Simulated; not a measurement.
Consider interstitial H in beta Si3N4, charge state +1. The step: one H atom jumps by itself; the atom moves 2.06 Å along (0.31, 0.12, 0.08) of the unit cell; the moving atom starts with neighbours N at 1.08, N at 1.64 Å and ends with N at 1.04; 2 Si at 2.18 Å. DFT values are from the program (plane-wave PAW, 420 eV unless said) in a cell of 224 host sites, spin-restricted, static, with no finite-size correction. The charge state is imposed; whether it is stable for some Fermi level was not computed. Sites that were not tried may lie lower. For the PBE band: the program found a first-order saddle point.

```json
[
 {"Level": "PBE, the Γ point alone, band relaxed", "Forward barrier (eV)": "1.75", "Cost of the band or of the saddle's single point": "very roughly 2.9 core-hours"},
 {"Level": "PBE, a 2×2×2 k-point mesh shifted by half a step along c, same geometries", "Forward barrier (eV)": "1.75", "Cost of the band or of the saddle's single point": "roughly 27 core-minutes"},
 {"Level": "r2SCAN at 500 eV, the Γ point alone, same geometries", "Forward barrier (eV)": "…", "Cost of the band or of the saddle's single point": "around 7 core-minutes (rough)"},
 {"Level": "HSE06, Γ point alone, same geometries", "Forward barrier (eV)": "1.91", "Cost of the band or of the saddle's single point": "around 60 core-minutes (rough)"}
]
```

What belongs in the gaps?


- r2SCAN at 500 eV, the Γ point alone, same geometries, Forward barrier (eV): 1.87

The program is an electronic-structure code.
